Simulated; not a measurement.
# A computed series for NaI: response to strain

Base system: NaI in the rock salt structure (space group Fm-3m, No. 225).

```xyz
2
Lattice="0.0000 3.2640 3.2640 3.2640 0.0000 3.2640 3.2640 3.2640 0.0000" Properties=species:S:1:pos:R:3 pbc="T T T"
Na     0.0000     0.0000     0.0000
I      3.2640     3.2640     3.2640
```

Cartesian axes are those of the cell as printed.

Strains are applied to the cell and any free atomic positions relax.

Method: plane-wave PAW DFT at the PBE level (unnamed code 420 eV), spin-orbit coupling left out.

Notes on the quantities. pressure: mean of the normal stresses, compression positive; energy relative to the base: free energy F.

| case | band gap | pressure | shortest interatomic distance | energy relative to the base |
|---|---|---|---|---|
| base | 3.58 eV | 0.01 GPa | 3.264 Å | 0 meV/atom |
| uniaxial strain ε_zz = −3.00 % | … | … | … | … |
| uniaxial strain ε_zz = −2.50 % | 3.63 eV | 0.44 GPa | 3.182 Å | +2.3 meV/atom |
| uniaxial strain ε_zz = −2.00 % | 3.62 eV | 0.35 GPa | 3.199 Å | +1.4 meV/atom |
| uniaxial strain ε_zz = −1.50 % | 3.61 eV | 0.25 GPa | 3.215 Å | +0.8 meV/atom |
| uniaxial strain ε_zz = +0.50 % | 3.56 eV | -0.07 GPa | 3.264 Å | +0.1 meV/atom |
| uniaxial strain ε_zz = +1.50 % | 3.53 eV | -0.20 GPa | 3.264 Å | +0.7 meV/atom |
| uniaxial strain ε_zz = +2.00 % | 3.51 eV | -0.27 GPa | 3.264 Å | +1.1 meV/atom |
| uniaxial strain ε_zz = +2.50 % | 3.50 eV | -0.33 GPa | 3.264 Å | +1.8 meV/atom |
| uniaxial strain ε_zz = +3.00 % | 3.48 eV | -0.38 GPa | 3.264 Å | +2.5 meV/atom |

Q: Complete the table.

A: 
- uniaxial strain ε_zz = −3.00 %, band gap: 3.65 eV
- uniaxial strain ε_zz = −3.00 %, pressure: 0.54 GPa
- uniaxial strain ε_zz = −3.00 %, shortest interatomic distance: 3.166 Å
- uniaxial strain ε_zz = −3.00 %, energy relative to the base: +3.4 meV/atom

Spin-orbit coupling, missing from the scalar runs, can matter with I. Whether these cells are dynamically stable was not tested.
